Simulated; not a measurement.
Starting structure for a constructed model of the (0001) surface of hcp Ti, a pseudomorphic layer of Re in the host's stacking (bottom of the slab: a bare face, its two planes held).

```yaml
crystal:
  lattice:
    - [2.93864, 0.00000, 0.00000]
    - [-1.46932, 2.54493, 0.00000]
    - [0.00000, 0.00000, 30.50000]
  atoms:
    - { symbol: Ti, position: [0.66667, 0.33333, 0.26431] }
    - { symbol: Ti, position: [0.33333, 0.66667, 0.34056] }
    - { symbol: Ti, position: [0.66667, 0.33333, 0.41681] }
    - { symbol: Ti, position: [0.33333, 0.66667, 0.49307] }
    - { symbol: Ti, position: [0.66667, 0.33333, 0.56932] }
    - { symbol: Ti, position: [0.33333, 0.66667, 0.64558] }
    - { symbol: Re, position: [0.66667, 0.33333, 0.73569] }
```

Calculation: PBE (plane waves to 420 eV, PAW).

Set-up: 7 atoms, 14.4 Å thick at the start; mesh 15x15x1; 0.1 eV smearing; dipole correction on; 2 atoms held, the rest relaxed; start symmetry kept, larger cells not searched; no spin, no spin-orbit, no U. Held atoms (counted from 1): 1, 2.

Q: Which atoms move most when this structure relaxes, how far, and what energy is gained?

A: the energy falls by 0.79 eV. In PBE it lies 0.03 eV a 1x1 cell over the lowest computed structure of the same composition (a pseudomorphic layer of Re in the other hollow). Moves over a fifth of the largest (Å, atoms counted from 1):

```csv
atom,Δx,Δy,Δz
Re7,0.00,0.00,-0.73
Ti6,0.00,0.00,0.20
```

Path of the relaxation:

| step | E − E_final (eV) | largest force component (eV/Å) |
|---|---|---|
| 1 | 0.790 | 1.773 |
| 2 | 0.322 | 1.027 |
| 3 | 0.248 | 0.869 |
| 4 | 0.130 | 0.352 |
| 5 | 0.087 | 0.501 |
| 6 | 0.042 | 0.544 |
| 8 | 0.011 | 0.371 |
| 10 | 0.000 | 0.011 |
